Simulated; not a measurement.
The decay constant κ of evanescent states in the gap governs leakage through a thin film.

```xyz
10
Lattice="5.1340 0.0000 0.0000 2.5670 4.4461 0.0000 2.5670 1.4820 4.6054" Properties=species:S:1:pos:R:3 pbc="T T T"
Li     7.7009     4.4461     3.9131
Li     2.5670     1.4820     1.6103
Ta     2.5670     1.4820     4.5979
Ta     5.1340     2.9641     2.2952
O      3.4853     2.7604     3.2492
O      5.7819     4.4937     3.2492
O      6.1347     1.6381     3.2492
O      4.2156     4.2425     0.9465
O      4.4860     1.5296     0.9465
O      6.7002     3.1202     0.9465
```

The cell is taken as given; by r2SCAN it stands under a pressure of -0.8 GPa.

Transport runs along the normal of the first two printed cell vectors, the (001) plane of the conventional cell.

The gap is the functional's own, uncorrected, and κ follows it; spin-orbit coupling is left out. Mid-gap means the computed energy nearest the middle.

Question: Compute, with r2SCAN, the band gap and the smallest decay constant κ at mid-gap.

Answer: Gap 4.34 eV on a 8×8×8 mesh; κ = 0.413 1/Å, at (0.083, 0.000) of the in-plane reciprocal vectors. At the zone centre the slowest state has κ = 0.44 1/Å.
